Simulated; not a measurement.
Starting geometry of a relaxation of a model of amorphous Ge16Na12O38, as a machine-learned potential (CHGNet) left it. It is a model cell: composition and starting density were chosen by hand, and all elements were melted together.

```
CELL_PARAMETERS angstrom
      9.75098     0.00000     0.00000
      0.00000     9.75098     0.00000
      0.00000     0.00000     9.75098
ATOMIC_POSITIONS crystal
  Ge 0.48441 0.84661 0.02516
  Ge 0.80164 0.95920 0.99794
  Ge 0.89936 0.87071 0.45065
  Ge 0.56457 0.33024 0.22304
  Ge 0.10527 0.11094 0.41608
  Ge 0.36808 0.43928 0.75293
  Ge 0.55486 0.54262 0.98248
  Ge 0.32330 0.19249 0.58364
  Ge 0.04155 0.63028 0.27178
  Ge 0.55784 0.46960 0.52264
  Ge 0.80942 0.11208 0.28563
  Ge 0.03590 0.31318 0.17626
  Ge 0.29366 0.66289 0.52446
  Ge 0.78877 0.51119 0.75237
  Ge 0.95603 0.66175 0.99842
  Ge 0.33377 0.93041 0.75085
  Na 0.13203 0.94278 0.11172
  Na 0.64308 0.18406 0.71723
  Na 0.07082 0.36358 0.77637
  Na 0.96608 0.07654 0.72405
  Na 0.05480 0.78952 0.73550
  Na 0.69048 0.69296 0.26850
  Na 0.29010 0.18675 0.01225
  Na 0.65226 0.79343 0.67601
  Na 0.82154 0.27869 0.97625
  Na 0.29286 0.52741 0.15590
  Na 0.87160 0.40261 0.43660
  Na 0.45926 0.01578 0.30547
  O  0.63077 0.16318 0.26558
  O  0.26755 0.81304 0.62239
  O  0.92267 0.83198 0.94110
  O  0.24787 0.53330 0.65053
  O  0.06109 0.93116 0.38991
  O  0.68069 0.61088 0.86831
  O  0.63371 0.44608 0.35333
  O  0.43677 0.06077 0.67067
  O  0.07315 0.45070 0.29538
  O  0.54466 0.42687 0.70869
  O  0.39623 0.32563 0.18089
  O  0.91164 0.15359 0.43730
  O  0.11316 0.68871 0.10384
  O  0.75362 0.93814 0.35955
  O  0.76941 0.07285 0.86928
  O  0.29157 0.07760 0.44068
  O  0.38540 0.51110 0.91854
  O  0.12964 0.17045 0.24088
  O  0.49613 0.67206 0.09941
  O  0.87303 0.87452 0.62487
  O  0.73030 0.55457 0.58209
  O  0.91725 0.69355 0.39037
  O  0.21272 0.66680 0.36375
  O  0.85806 0.28569 0.20925
  O  0.13035 0.21418 0.57503
  O  0.46661 0.83316 0.84111
  O  0.42670 0.32746 0.50137
  O  0.89338 0.02998 0.13792
  O  0.19031 0.97989 0.83933
  O  0.47376 0.63547 0.50181
  O  0.07735 0.33569 0.00725
  O  0.37011 0.95553 0.09868
  O  0.95410 0.58219 0.83001
  O  0.30197 0.27423 0.76517
  O  0.82881 0.33993 0.75363
  O  0.65849 0.87683 0.07264
  O  0.87398 0.59962 0.14427
  O  0.63781 0.40375 0.06236
```

Computed with PBE, scalar-relativistic without spin-orbit coupling (plane waves to 420 eV, PAW). Sampling: the zone centre alone; Fermi-Dirac width 0.02 eV; no spin polarisation. The cell may change its volume and shape.

Neighbours within Ge-Ge 2.81 Å, Ge-Na 3.15 Å, Ge-O 2.18 Å, Na-Na 3.65 Å, Na-O 2.74 Å, O-O 1.58 Å count as bonded. Two cations that share two anions don't count as bonded, nor two that share one unless they lie closer than Ge-Ge 2.57 Å, Ge-Na 3.06 Å, Na-Na 3.55 Å.

What does the relaxation do?

The energy falls by 12 meV/atom in 20 steps, and the largest force component goes from 0.35 to 0.023 eV/Å. The run converged. The volume changes by +4.5 %, to 968.7 Å³ (the energy change holds a step of up to some meV/atom where a fresh plane-wave basis is taken at the new cell). Stress components of up to 0.1 GPa stay. Mean coordination at one set of cut-offs (metal atoms count anions alone where O, N, F or Cl are present): Ge 4.31 to 4.31, Na 4.75 to 4.50, O 3.32 to 3.24.

Which 6 atoms move most, and how (Å, apart from the cell's own change and a common shift)?


```json
[
 {"atom": "Na28", "dx": "-0.31", "dy": "0.85", "dz": "-0.26"},
 {"atom": "Na20", "dx": "-0.71", "dy": "0.35", "dz": "-0.48"},
 {"atom": "Na18", "dx": "-0.48", "dy": "0.21", "dz": "0.58"},
 {"atom": "Na24", "dx": "0.36", "dy": "0.60", "dz": "0.32"},
 {"atom": "O55", "dx": "0.23", "dy": "-0.32", "dz": "0.08"},
 {"atom": "Na22", "dx": "0.14", "dy": "0.37", "dz": "-0.08"}
]
```
